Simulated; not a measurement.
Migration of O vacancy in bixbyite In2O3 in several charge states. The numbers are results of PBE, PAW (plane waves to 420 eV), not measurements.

Barriers are those of the lowest checked hop between equivalent sites, from the lowest site run (climbing-image NEB, static, fixed cells, no finite-size terms; on the finer meshes named, energies are single points at the band's geometries). One hop need not carry long-range diffusion, and untried routes could be lower. Saddle orders were checked for a part of the study's bands only and are not shown. Vacancies start on their lattice site; split forms were not set up. Charge states are imposed.

| State | Route | Hop (Å) | Barrier (eV) | Cell |
|---|---|---|---|---|
| charge 0 | a nearby O jumps into the vacancy | 2.79 | 0.63 | 80 sites, 2×2×2 shifted |
| charge +2 | a nearby O jumps into the vacancy | 2.64 | [?] | 80 sites, 2×2×2 shifted |

Task: What belongs in the gaps?

Result: 
- charge +2, Barrier (eV): 0.55
